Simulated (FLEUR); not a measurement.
# Short convergence ladders for InAs (R3m, 2 atoms in the cell)

```
InAs
1.0
    0.00000     3.02091     3.02091
    3.02091     0.00000     3.02091
    3.02091     3.02091     0.00000
In As
1 1
Cartesian
  0.02887   0.02887   0.02887
  1.51046   1.51046   1.51046
```

Base method: LDA (Perdew-Zunger), all-electron FLAPW (FLEUR), scalar-relativistic valence run with FLEUR.

Base settings: Kmax = 3.5 1/bohr; GmaxXC = 12.2 1/bohr; xcFunctional = pz; jspins = 1; l_soc = F; mode = hist; fermiSmearingEnergy = 0.00183747 Htr; mesh (inpgen div1-3) = 3 3 3; inpgen gamma flag = false; Gmax = 12.2 1/bohr.

Core times come from one kind of shared machine, to one figure; runs under 30 s give none.

**Shifted k-point meshes**

Only quantities that move along the ladder and can be compared are tabulated.

| kpt_div | free energy less the last step's (meV/atom) | largest difference of a force vector from the last step's (eV/Å) | core time / last (rough) |
|---|---|---|---|
| 2 2 2 | 71.41 | 0.636 | – |
| 6 6 6 | 0.70 | 0.012 | 0.08 |
| 10 10 10 | 0.08 | 0.005 | 0.3 |
| 14 14 14 | 0.06 | 0.001 | 0.5 |
| 18 18 18 | 0.00 | 0.000 | 1 |

Coarsest kpt_div that holds the free energy within 0.5 meV/atom of the last step, with all finer ones: 10 10 10, at about 0.3 of the last step's time; the step before is off by 0.70 meV/atom.

Coarsest kpt_div that holds the forces within 0.02 eV/Å of the last step, with all finer ones: 6 6 6, at about 0.08 of the last step's time; the step before is off by 0.64 eV/Å.

**The k-point mesh at a smearing width of 0.3 eV**

In this ladder: fermiSmearingEnergy = 0.0110248 Htr. Moved along: kpt_gamma.

Only quantities that move along the ladder and can be compared are tabulated.

```tsv
kpt_div	free energy less the last step's (meV/atom)	largest difference of a force vector from the last step's (eV/Å)	core time / last (rough)
4 4 4	62.59	0.009	–
6 6 6	7.53	0.003	0.1
9 9 9	-0.57	0.000	0.2
15 15 15	0.00	0.000	1
```

Coarsest kpt_div that holds the forces within 0.005 eV/Å of the last step, with all finer ones: 6 6 6, at about 0.1 of the last step's time; the step before is off by 0.009 eV/Å.

Coarsest kpt_div that holds the free energy within 2 meV/atom of the last step, with all finer ones: 9 9 9, at about 0.2 of the last step's time; the step before is off by 7.5 meV/atom.

On the base run: the starting cell has typed, rounded lattice constants, without a prior relaxation at this level. Its lattice was rescaled by up to half a per cent. One atom was moved a little off its site on purpose. Values depend on the basis (sphere radii, cutoffs, local orbitals), which need not be converged. No gap is read from this output.
